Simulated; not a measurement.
Output of an unnamed-code run (abridged):

```
WARN dft: RAYON_NUM_THREADS=1 ignored (pool sized by the plan → 1); use --threads N
Pseudopotentials: kind: paw
Pseudopotential: Mg, paw, valence charge 10
Pseudopotential: Ti, paw, valence charge 12
Pseudopotential: Co, paw, valence charge 17
Pseudopotential: S, paw, valence charge 6
Crystal: 14 atoms, lattice volume = 240.787 Å³
Basis set: ecut = 420.4159175005146 eV, 4717 PW (Γ), exchange–correlation on 96×96×96 points (8 copies of the dense FFT grid, shifted against one another)
Bands: 81, of which v1, the nominal top of the filled ones, is band 63 counted from 1 (62 counted from 0)
Symmetry: 4 space group operations
Space group: C2/m (ITA 12), of the structure as read, at distance tolerance 6.2e-5 Å
Magnetic group: BNS 12.58 (UNI 65), of the structure as read, at distance tolerance 6.2e-5 Å
k-points: 39 of 125
PAW frozen core: Mg, regenerated for the run's functional, and the local potential with it
PAW frozen core: Ti, regenerated for the run's functional, and the local potential with it
PAW frozen core: Co, regenerated for the run's functional, and the local potential with it
PAW frozen core: S, regenerated for the run's functional, and the local potential with it
Initial density: superposition of atomic densities (chi_scale 0.1, normalization cell, long waves kept (reshape's long-wave potential 0.04 eV rms))
Starting moments: Σ|m| = 8 μB on 4 of 14 sites
Initial wavefunctions: pseudopotential atomic-orbital guess
Eigensolver: davidson
Functional: x = pbesol(κ = 0.804, μ = 0.12345679012345678), c = pbesol(β = 0.046)
SCF iter   1: F=—  HF=-26051.522464 eV  |F-HF|=—  |Δ(HF+E_count)|=         —  Δρ=9.52e-2 (↑9.52e-2 ↓6.64e-2)  dr2=1.33e1  dr2_m=1.26e1  M=3.206 μB ∫|m|=3.936 μB  β_m=0.30  ethr=3.10e-3  ⟨swp⟩=6.0  Hψ=23498  notcnv=0
Mixer restart at iter 1: flushing history
all-band conjugate gradients solve this SCF's bands
preconditioner: auto → Kerker (q_TF=auto, 2.449 Å⁻¹)
spin=Collinear: Kerker preconditioning applied to the charge; magnetization (m = ρ↑ − ρ↓) channel mixes plain (no charge-response kernel on spin).
SCF iter   2: F=—  HF=-26050.277152 eV  |F-HF|=—  |Δ(HF+E_count)|=    1.25e0  Δρ=7.55e-2 (↑6.60e-2 ↓7.55e-2)  dr2=5.70e0  dr2_m=1.02e1  M=2.330 μB ∫|m|=3.062 μB  β_m=0.65  ethr=3.10e-3  ⟨swp⟩=2.0  Hψ=8423  notcnv=0  defer=508
   [... lines left out ...]
SCF iter  12: F=—  HF=-26050.993769 eV  |F-HF|=—  |Δ(HF+E_count)|=   6.30e-7  Δρ=1.16e-5 (↑1.16e-5 ↓7.01e-6)  dr2=7.00e-7  dr2_m=2.67e-8  M=1.434 μB ∫|m|=1.610 μB  β_m=0.98  ethr=1.92e-9  ⟨swp⟩=2.0  Hψ=8731  notcnv=0  defer=512
SCF iter  13: F=—  HF=-26050.993769 eV  |F-HF|=—  |Δ(HF+E_count)|=   2.43e-8  Δρ=6.58e-6 (↑6.58e-6 ↓5.41e-6)  dr2=2.96e-7  dr2_m=6.70e-9  M=1.434 μB ∫|m|=1.610 μB  β_m=0.99  ethr=5.56e-10  ⟨swp⟩=2.0  Hψ=9573  notcnv=0  defer=512
SCF iter  14: F=—  HF=-26050.993769 eV  |F-HF|=—  |Δ(HF+E_count)|=   2.50e-9  Δρ=3.82e-6 (↑1.75e-6 ↓3.82e-6)  dr2=6.43e-8  dr2_m=3.60e-9  M=1.434 μB ∫|m|=1.611 μB  β_m=0.96  ethr=2.35e-10  ⟨swp⟩=2.0  Hψ=6963  notcnv=0  defer=512
SCF iter  15: F=-26050.993769 eV  HF=-26050.993769 eV  |F-HF|=8.99e-8  |Δ(HF+E_count)|=   1.77e-9  Δρ=3.26e-6 (↑3.26e-6 ↓1.79e-6)  dr2=9.77e-8  dr2_m=1.36e-9  M=1.434 μB ∫|m|=1.611 μB  ethr=5.10e-11  ⟨swp⟩=9.8  Hψ=27065  notcnv=0
SCF 1 converged in 15 iterations: F = -26050.993769 eV  dr2 = 9.77e-8
SCF converged after 15 iterations
Magnetization: 1.4340 μB (63.7170 up, 62.2830 down)
Absolute magnetization: 1.6108 μB (∫|ρ↑−ρ↓|, with the PAW one-centre terms)
Spin contamination: 0.0235 ħ² per cell (⟨S²⟩ above its minimum at these occupations)
Per-site moments (μB) at R_I (Å): [(0.0027819784911746947, 0.9771517582700284), (0.002781978491174723, 0.9771517582700283), (0.27773191817629156, 0.9893973828141488), (0.2737635687565913, 0.9888147648933023), (0.3266432079237156, [...]
Free energy (F): -26050.993769 eV
Harris-Foulkes:  -26050.993769 eV  (|F-HF|=8.99e-8)
Internal energy: -26050.851014 eV  (E = F + TS)
E sigma→0 (E₀):  -26050.922391 eV
Entropy (-TS):   -0.142755 eV (-10.197 meV/atom)
Fermi energy:    9.195937 eV
--- Per-component energies (eV) ---
  E_band       = -1786.722435
  E_kinetic    = 2475.412022
  E_local      = -15554.908098  (includes V_loc(G=0)·N_el)
  E_nonlocal   = 1352.884938
  E_hartree    = 6391.230201
  E_xc         = -1343.702450
  E_vxc        = -1436.767617  (∫ρ·V_xc dr)
  E_paw        = -10245.391294  (= ΣΔE_a)
  E_vpaw       = -1405.794088  (= ΣTr[D̂ρ^β])
  E_aug_tail   = 0.000348  (compensation charges beyond the density's cutoff)
  E_ewald      = -9127.645606
  E_core_change = 1.268926  (= ΣΔE_core)
  E_smearing   = -0.142755  (= −TS)
  E_closure    = -0.000000  (closes the sum)
  Σ components = -26050.993769   (vs F -26050.993769, Δ=0.00e0)
--- Forces (eV/Å), atoms counted from 1 ---
  atom   1  Mg    -0.00079653     0.00000000    -0.01982368
  atom   2  Mg     0.00079653    -0.00000000     0.01982368
  atom   3  Ti     0.00000000     0.00000000    -0.00000000
  atom   4  Ti     0.00000000     0.00000000     0.00000000
  atom   5  Co     0.00000000     0.00000000     0.00000000
  atom   6  Co     0.00000000    -0.00000000    -0.00000000
  atom   7  S      0.08773730    -0.20335707     0.04492685
  atom   8  S     -0.08773730     0.20335707    -0.04492685
  atom   9  S     -0.08773730    -0.20335707    -0.04492685
  atom  10  S      0.08773730     0.20335707     0.04492685
   [... lines left out ...]
  max |Σ_I F_I| component: 0.00e0 eV/Å
--- Stress (GPa, compression-positive) ---
        3.206875       0.000000       0.019561
        0.000000       2.938388       0.000000
        0.019560       0.000000       3.047477
  P = ⅓ Tr σ = 3.0642 GPa (30.642 kbar)
  The stress holds the Pulay correction. Without it, at fixed plane waves, as pw.x and ABINIT print it: P = 3.0410 GPa
--- Band table (eV; the first three rows and the last of 78) ---
  k-point 0 ↑: bands = ["-85.7672", "-85.7671", "-66.1835", "-66.1835", "-49.2795", "-49.2765", "-49.1963", "-49.1958", "-49.1397", "-49.1393", "-48.4447", "-48.4383", "-33.1462", "-33.1460", "-33.1321", "-33.1319", "-33.1172", "-33.1169", [...]
  k-point 1 ↑: bands = ["-85.7672", "-85.7671", "-66.1835", "-66.1835", "-49.2795", "-49.2765", "-49.1963", "-49.1958", "-49.1397", "-49.1393", "-48.4443", "-48.4387", "-33.1462", "-33.1460", "-33.1321", "-33.1319", "-33.1171", "-33.1170", [...]
  k-point 2 ↑: bands = ["-85.7672", "-85.7671", "-66.1835", "-66.1835", "-49.2795", "-49.2765", "-49.1963", "-49.1958", "-49.1397", "-49.1393", "-48.4434", "-48.4396", "-33.1462", "-33.1460", "-33.1320", "-33.1319", "-33.1171", "-33.1170", [...]
  k-point 38 ↓: bands = ["-85.3682", "-85.3681", "-66.1821", "-66.1820", "-48.9157", "-48.9153", "-48.8123", "-48.8097", "-48.7176", "-48.7173", "-48.1410", "-48.1391", "-33.1442", "-33.1440", "-33.1301", "-33.1301", "-33.1160", "-33.1159", [...]
```

The structure:

```xyz
14
Lattice="6.0056 -3.5407 0.0000 6.0056 3.5407 0.0000 -3.9752 0.0000 5.6619" Properties=species:S:1:pos:R:3 pbc="T T T"
Mg     2.0074     0.0000     3.5294
Mg     6.0286     0.0000     2.1325
Ti    -1.9876     0.0000     2.8309
Ti     0.0000     0.0000     0.0000
Co     3.0028     1.7703     0.0000
Co     3.0028    -1.7703     0.0000
S      3.1782     1.8859     4.3564
S      4.8578    -1.8859     1.3055
S      4.8578     1.8859     1.3055
S      3.1782    -1.8859     4.3564
S      5.9353     0.0000     4.5072
S      2.1007     0.0000     1.1547
S      8.2279     0.0000     1.2409
S     -0.1918     0.0000     4.4210
```
Moments meant for the start (each program seeds them in its own way; μB, in the order of the atoms Mg Mg Ti Ti Co Co S S S S S S S S): 0.0 0.0 1.0 1.0 3.0 3.0 0.0 0.0 0.0 0.0 0.0 0.0 0.0 0.0.

Problem. What input produced this log?

Solution. Other spellings and defaults could give the same log, and not every line can be read from it. The input that was run (DFT, PBEsol, plane waves, default PAW files made with PBE):

Unnamed-code input:
```yaml
# MgTiCoS4
crystal:
  lattice:
    - [6.005590, -3.540690, 0.000000]
    - [6.005590, 3.540690, 0.000000]
    - [-3.975153, 0.000000, 5.661865]
  atoms:
    - { symbol: Mg, position: [0.373430, 0.373430, 0.623360] }
    - { symbol: Mg, position: [0.626570, 0.626570, 0.376640] }
    - { symbol: Ti, position: [0.000000, 0.000000, 0.500000], spin: 1.0 }
    - { symbol: Ti, position: [0.000000, 0.000000, 0.000000], spin: 1.0 }
    - { symbol: Co, position: [0.000000, 0.500000, 0.000000], spin: 3.0 }
    - { symbol: Co, position: [0.500000, 0.000000, 0.000000], spin: 3.0 }
    - { symbol: S, position: [0.252930, 0.785570, 0.769430] }
    - { symbol: S, position: [0.747070, 0.214430, 0.230570] }
    - { symbol: S, position: [0.214430, 0.747070, 0.230570] }
    - { symbol: S, position: [0.785570, 0.252930, 0.769430] }
    - { symbol: S, position: [0.757610, 0.757610, 0.796060] }
    - { symbol: S, position: [0.242390, 0.242390, 0.203940] }
    - { symbol: S, position: [0.757550, 0.757550, 0.219160] }
    - { symbol: S, position: [0.242450, 0.242450, 0.780840] }
basis:
  ecutwfc: 30.9 Ry
kpoints:
  mp_grid:
    grid: [5, 5, 5]
hamiltonian:
  xc: pbesol
  pseudopotentials:
    kind: paw
magnetization:
  spin_polarized: true
scf:
  occupations:
    method: gaussian
    width: 0.0147 Ry
output:
  forces: true
  eigenvalues: true
  stress: true
```

The starting cell comes from a database of computed structures (which also holds hypothetical and non-ambient phases and stackings), without a prior relaxation at this level. Its lattice was rescaled by a random factor within 2.5 % of one. The moments shrank to a small part of their start, a low-spin state that need not be the lowest. With a pressure of about 3 GPa the cell is away from its equilibrium volume at this level. The unnamed code's pressure includes its estimate of the finite-basis (Pulay) stress.

The unnamed code is a program for electronic structure.
